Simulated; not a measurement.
## HfC: stress against strain

HfC (rock salt, Fm-3m, 12.579 Å³/atom at rest) under an equal strain ε in the (001) plane with the normal axis free, as in a coherent film. PBE in a plane-wave DFT program (PAW, default set), 420 eV, 21×21×21 Γ-centred mesh, Fermi-Dirac smearing 0.10 eV; ions are relaxed within the symmetry of each cell. Stress is positive for a compressed cell.

Here s stands for strain and y for stress xx.

| strain (%) | stress xx (GPa) |
|---|---|
| -1.50 | 9.16 |
| -1.00 | 5.93 |
| -0.50 | 2.88 |
| 0.00 | 0.01 |
| 0.50 | -2.71 |
| 1.00 | -5.27 |
| 1.50 | -7.68 |
| 3.00 | ? |

Question: Using a straight line, estimate the missing y at s = 3.00 from the other rows, showing the fit.

Answer: Means: s 0, y 0.331. About the means, the sum of products is -39.255 and the sum of squares of s is 7.0000; the slope is their ratio. Least squares gives y = 0.331 - 5.6079·s. Residuals (row less fit): 0.417, -0.009, -0.255, -0.321, -0.237, 0.007, 0.401; standard error 0.334 (degrees of freedom: 5). The slope gives the biaxial elastic modulus of this plane = 561 ± 13 GPa. At the withheld row, y = 0.331 - 5.6079 × 3.0 = -16.493 GPa. The calculation gives -14.09 GPa, 2.403 GPa above the prediction (10.3 % of the range of y in the table). The row lies outside the fitted rows, so this is an extrapolation. From the scatter of the fitted rows alone, a prediction at this place has a standard error of 0.521 GPa, so the miss is 4.6 times that.

One order more, fitted to all 13 runs of the series, follows each within 0.09, so the miss is the next term of a smooth law. In a metal these values are sensitive to mesh and smearing; energies are taken to zero smearing, stresses follow the free energy. Rows are the converged runs of the series near zero and its far end; series whose fitted rows scatter by over a few per cent of the range, as at a crossing or softening among them, aren't shown in this form. Most that stay on the fit to the last digits aren't either.
